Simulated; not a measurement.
The reference is Ru in the hcp (Mg type) structure (space group P6_3/mmc, No. 194; relaxed with 0.1 eV smearing).

```xyz
2
Lattice="2.6915 0.0000 0.0000 -1.3457 2.3309 0.0000 0.0000 0.0000 4.2492" Properties=species:S:1:pos:R:3 pbc="T T T"
Ru     0.0000     1.5539     3.1869
Ru     1.3457     0.7770     1.0623
```

Cartesian axes are those of the cell as printed.

All numbers come from an electronic-structure code, PBEsol, PAW, cutoff 420 eV, no spin-orbit coupling, earlier PAW set.

The change: uniaxial strain ε_zz = −1.21 %, all other strain components held at zero, atoms relaxed at fixed cell.

Stress of the strained cell less that of the base (GPa, compression positive):
```
    2.4     0.0     0.0
    0.0     2.4     0.0
    0.0     0.0     9.0
```

**Question.** Which secant stiffness values (nonlinear terms included at this strain) does this give?

**Answer.** −Δσ_ii/ε with ε = -0.0121: C33 ≈ 741 GPa, C13 ≈ 200 GPa and C23 ≈ 200 GPa.

As a check, the harmonic strain energy −½ V₀ Δσ:ε is 4.5 meV/atom; the computed energy rise is 4.4 meV/atom.

Stability against distortions was not tested. All final runs are without spin polarisation.
